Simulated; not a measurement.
The starting structures come from a database of crystals and need not be the phases stable at ambient conditions.

Input:

```
SnZnO3
1.0
    5.37903     0.00000     0.00000
   -2.68952     4.65838     0.00000
    2.68951     1.55279     4.76490
Zn Sn O
2 2 6
Direct
  0.26908   0.63454   0.09638
  0.73092   0.36546   0.90362
  0.70009   0.85004   0.44987
  0.29991   0.14996   0.55013
  0.50426   0.55425   0.25559
  0.49574   0.44575   0.74441
  0.19016   0.95001   0.25559
  0.80984   0.04999   0.74441
  0.79440   0.24015   0.25559
  0.20560   0.75985   0.74441
```

Space group of this cell: R-3. The cell is taken as given; by PBEsol its mean pressure is -6.9 GPa.

Level of theory: PBEsol (plane waves, PAW).

The current runs along the normal of the first two printed vectors; no spin-orbit coupling. Scaled by the factor s: the length along the current (ions clamped). Meshes 8×8×8 and 12×12 across the current in all rows.

```
s     mean pressure (GPa)  band gap (eV)
----  -------------------  -------------
0.97                 -2.6              ?
1.00                 -6.9           1.20
1.03                -10.5           1.04
```

Q: Take the slope of the band gap against ln s from the two given rows, extrapolate to s = 0.97, and say what the run there gives.

A: Slope = (1.04 − 1.20) / ln 1.03 = -5.41 eV. The line gives 1.20 + (-5.41) × ln 0.97 = 1.36 eV. The run gives 1.35 eV, slightly under the line.
